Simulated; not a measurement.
Slabs of growing thickness of the unreconstructed (111) surface of fcc Pd, cut through 3 bonds a cell: one cell (area 6.735 Å²), one k-mesh (15x15x1), Fermi-Dirac smearing 0.1 eV, no spin, all atoms relaxed, both faces alike. ε = E − N × (-6972.78 eV), an offset taken to keep the numbers short.

Computed with PBE (plane waves to 420 eV, PAW).

```json
[
 {"atoms N": "4", "ε (eV)": "0.841", "work function (eV)": "5.24"},
 {"atoms N": "5", "ε (eV)": "0.761", "work function (eV)": "5.21"},
 {"atoms N": "6", "ε (eV)": "0.698", "work function (eV)": "5.21"},
 {"atoms N": "7", "ε (eV)": "0.615", "work function (eV)": "5.22"},
 {"atoms N": "8", "ε (eV)": "0.540", "work function (eV)": "5.22"},
 {"atoms N": "10", "ε (eV)": "0.391", "work function (eV)": "5.21"},
 {"atoms N": "12", "ε (eV)": "0.247", "work function (eV)": "5.22"},
 {"atoms N": "16", "ε (eV)": "?", "work function (eV)": "5.22"}
]
```

Q: Fit ε = 2Aγ + N δ to the rows given, find the surface energy γ and predict ε for the thickest slab.

A: Least squares gives δ = -0.0744 eV an atom and an intercept of 1.137 eV, so γ = 1.137/(2 × 6.735) eV/Å² × 16.02 = 1.35 J/m². For N = 16: 1.137 + 16 × (-0.0744) = -0.053 eV; the run gave -0.051 eV, 0.002 eV from the prediction. Against a separate bulk run in a cell laid along the same planes the thickest slab gives γ = 1.38 J/m².

Left out: N = 2, N = 3 (under 5 Å); 2 runs of this family that did not converge or found no flat vacuum level.
